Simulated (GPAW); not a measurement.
GPAW run on C (P6_3/mmc, 4 atoms in the cell): relaxation of cell and atoms.

Level of theory: PBE, GPAW PAW datasets PBE (gpaw-data 1.0.1) (plane waves; GPAW).

```xyz
4
Lattice="1.2300 -2.1304 0.0000 1.2300 2.1304 0.0000 0.0000 0.0000 6.7100" Properties=species:S:1:pos:R:3 pbc="T T T"
C      0.0000     0.0000     1.6775
C      0.0000     0.0000     5.0325
C      1.2300     0.7101     1.6775
C      1.2300    -0.7101     5.0325
```

Reference input (self-consistent single point, DFT PBE, plane waves, GPAW PAW datasets PBE (gpaw-data 1.0.1)): mode = pw; ecut = 900 eV; xc = PBE; kpts = 15 15 5; mesh shift (steps) = 0 0 0; occupations.name = methfessel-paxton; occupations.width = 0.136 eV; occupations.order = 0; nbands = -8; convergence.density = 1e-05 e/electron; convergence.energy = 1e-05 eV/electron; symmetry.symmorphic = false. This run's input differs from it in these lines:

```diff
@@ -1,2 +1,4 @@
 from ase import Atoms
+from ase.filters import FrechetCellFilter
+from ase.optimize import LBFGS
 from ase.units import GPa
@@ -26,2 +28,10 @@
 
+target = FrechetCellFilter(atoms)
+
+opt = LBFGS(target, logfile='-')
+converged = opt.run(fmax=0.02, steps=40)
+print('Relaxation converged:', converged)
+print('Cell:', atoms.cell.cellpar().round(4))
+print(atoms.get_scaled_positions().round(5))
+
 energy = atoms.get_potential_energy()
```

Output (repeated stretches shortened):

```
     iter     time        total  log10-change:
                         energy   eigst   dens
iter:   1 --:--:--   -38.834324
iter:   2 --:--:--   -38.593641   -1.41  -0.79
iter:   3 --:--:--   -37.762702   -0.32  -0.81
iter:   4 --:--:--   -37.137208   -2.05  -1.02
iter:   5 --:--:--   -37.167002   -3.95  -1.26
iter:   6 --:--:--   -36.880193   -1.52  -1.24
iter:   7 --:--:--   -36.879751   -3.66  -2.67
iter:   8 --:--:--   -36.879693   -5.07  -3.06
iter:   9 --:--:--   -36.879751c  -5.73  -3.16
iter:  10 --:--:--   -36.879703c  -5.29  -3.20
iter:  11 --:--:--   -36.879716c  -6.03  -3.63
iter:  12 --:--:--   -36.879707c  -5.75  -3.52
iter:  13 --:--:--   -36.879706c  -7.35  -3.99
iter:  14 --:--:--   -36.879706c  -8.45c -4.68
iter:  15 --:--:--   -36.879706c  -9.76c -4.78
iter:  16 --:--:--   -36.879706c  -9.46c -4.82
iter:  17 --:--:--   -36.879706c  -9.20c -4.86
iter:  18 --:--:--   -36.879706c  -9.99c -5.21c
Converged after 18 iterations.

Dipole moment: (-0.000000, 0.000000, -0.000000) |e|*Ang

Energy contributions relative to reference atoms: (reference = -4110.512462)

Kinetic:        +36.361158
Potential:      -37.079665
External:        +0.000000
XC:             -36.241019
Entropy (-ST):   -0.001409
Local:           +0.080525
SIC:             +0.000000
--------------------------
Free energy:    -36.880410
Extrapolated:   -36.879706

Showing only first 2 kpts
 Kpt  Band  Eigenvalues  Occupancy
  0     6      3.21653    2.00000
  0     7      3.21664    2.00000
  0     8     10.48276    0.00000
  0     9     14.58425    0.00000

  1     6      3.21465    2.00000
  1     7      3.21475    2.00000
  1     8     10.96697    0.00000
  1     9     14.58899    0.00000

Fermi level: 6.21445

No gap
   [... lines left out ...]
Atomic positions and initial magnetic moments
Free energy:    -36.881677
Fermi level: 6.19600
No gap
Atomic positions and initial magnetic moments
Free energy:    -36.885694
Fermi level: 6.09445
No gap
Atomic positions and initial magnetic moments
Free energy:    -36.886548
   [... lines left out ...]
  2 C     0.00000    0.00000    0.00000
  3 C     0.00000    0.00000    0.00000

LBFGS:    8 --:--:--      -36.936608        0.010969
Relaxation converged: True
Cell: [  2.4669   2.4669   7.7889  90.      90.     120.    ]
[[0.      0.      0.25   ]
 [0.      0.      0.75   ]
 [0.33333 0.66667 0.25   ]
 [0.66667 0.33333 0.75   ]]
Energy (eV): -36.935703
Stress (GPa, Voigt): [ 0.1712  0.1712 -0.0351 -0.      0.     -0.    ]
```

The run converged. GPAW prints stress with tension positive. 

Summary of the result:
- Free energy E − TS (from the program's reference atoms) = -36.9366 eV
- Fermi level (on the code's own zero) = 4.74 eV
- Final cell = a = b = 2.4669 Å, c = 7.7889 Å, α = β = 90.00°, γ = 120.00°
- Final volume per atom = 10.26 Å³
- Relaxation steps = 8

At such cutoffs GPAW's stress carries a finite-basis (Pulay) error, which enters relaxed cells too; its log prints stress with tension positive.

The starting cell has typed, rounded lattice constants, without a prior relaxation at this level. The relaxation keeps the symmetry of its start, so its end need not be a minimum. One axis grew by 16 %: without a dispersion term the functional hardly binds the layers. The energy is so flat along c that the final c is only where the threshold of fmax = 0.02 stopped the run, not PBE's equilibrium value: the remaining stress along c (-0.035 GPa) still pushes the layers apart.

Cost on one core of a shared machine: roughly 5 min.
